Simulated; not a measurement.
Alloy series in Ir

The parent structure is Ir in the fcc (Cu type) structure (space group Fm-3m, No. 225; a = 3.8305 Å).

The other end (x = 1) is P in the fcc (Cu type) structure (space group Fm-3m, No. 225): 13.97 Å³/atom, gap zero; this is a hypothetical form of P, not its ambient phase.

P replaces a fraction x of Ir; each row is one arrangement (x, atoms in the cell, starting space group or random), fully relaxed.

Calculations: Kohn–Sham DFT with the PBEsol functional, run with PAW and 420 eV plane waves, no SOC.

Notes on the quantities. mixing energy: energy per atom against the two relaxed fcc ends, Ir and P, in proportion (to 0.01 eV only: unlike meshes or grids). Since fcc P is not the stable form of phosphorus, these are not formation energies, and a negative value does not show that a compound is stable.

```json
[
 {"variant": "base", "shortest interatomic distance": "2.709 Å", "mixing energy": "–"},
 {"variant": "x(P) = 0.333, 3 atoms, P-3m1", "shortest interatomic distance": "2.397 Å", "mixing energy": "-0.36 eV/atom"},
 {"variant": "x(P) = 0.5, 4 atoms, C2/m", "shortest interatomic distance": "2.454 Å", "mixing energy": "-0.44 eV/atom"},
 {"variant": "x(P) = 0.75, 4 atoms, I4/mmm", "shortest interatomic distance": "2.610 Å", "mixing energy": "-0.18 eV/atom"},
 {"variant": "x(P) = 0.75, 4 atoms, C2/m", "shortest interatomic distance": "2.399 Å", "mixing energy": "-0.59 eV/atom"}
]
```

These are small ordered cells, not random alloys; other orderings at the same x differ. Each relaxation kept at least the symmetry of its starting cell (the C2/m cell at x = 0.75 ended as R-3m); stability was not tested. Run without spin polarisation: Ir2P (odd electron count), IrP and IrP3.
